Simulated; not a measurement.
```
CELL_PARAMETERS angstrom
      3.88979     0.00000     0.00000
     -1.94489     3.36865     0.00000
      0.00000     0.00000    66.86538
ATOMIC_POSITIONS crystal
  Ga 0.00000 0.00000 0.99998
  P  0.00000 0.00000 0.03581
  Ga 0.66667 0.33333 0.04773
  P  0.66667 0.33333 0.08336
  Ga 0.33333 0.66667 0.09526
  P  0.33333 0.66667 0.13091
  Ga 0.00000 0.00000 0.14281
  P  0.00000 0.00000 0.17845
  Ga 0.66667 0.33333 0.19042
  P  0.66667 0.33333 0.22626
  Ga 0.00000 0.00000 0.23818
  P  0.00000 0.00000 0.27381
  Ga 0.33333 0.66667 0.28570
  P  0.33333 0.66667 0.32134
  Ga 0.66667 0.33333 0.33331
  P  0.66667 0.33333 0.36914
  Ga 0.33333 0.66667 0.38106
  P  0.33333 0.66667 0.41669
  Ga 0.00000 0.00000 0.42859
  P  0.00000 0.00000 0.46424
  Ga 0.66667 0.33333 0.47614
  P  0.66667 0.33333 0.51178
  Ga 0.33333 0.66667 0.52376
  P  0.33333 0.66667 0.55959
  Ga 0.66667 0.33333 0.57151
  P  0.66667 0.33333 0.60714
  Ga 0.00000 0.00000 0.61903
  P  0.00000 0.00000 0.65467
  Ga 0.33333 0.66667 0.66664
  P  0.33333 0.66667 0.70248
  Ga 0.00000 0.00000 0.71440
  P  0.00000 0.00000 0.75003
  Ga 0.66667 0.33333 0.76193
  P  0.66667 0.33333 0.79758
  Ga 0.33333 0.66667 0.80948
  P  0.33333 0.66667 0.84512
  Ga 0.00000 0.00000 0.85709
  P  0.00000 0.00000 0.89292
  Ga 0.33333 0.66667 0.90484
  P  0.33333 0.66667 0.94047
  Ga 0.66667 0.33333 0.95237
  P  0.66667 0.33333 0.98800
```

All values below come from PBE (plane waves to 420 eV, PAW). Scalar-relativistic, without spin–orbit coupling; PBE gaps are too small against experiment. Its k-point mesh 9×9×1, Fermi–Dirac width 0.01 eV.

**Question.** Which polytype is this, and how does it compare with the cubic form?

**Answer.** GaP 21R (hccchcc), stacking ACBACABCBACBCABACBABC, hexagonality 29 %, space group R3m (a stacking that need not occur in nature); +2.3 meV/atom against 3C, layer spacing over a = 0.8186 (ideal 0.8165).
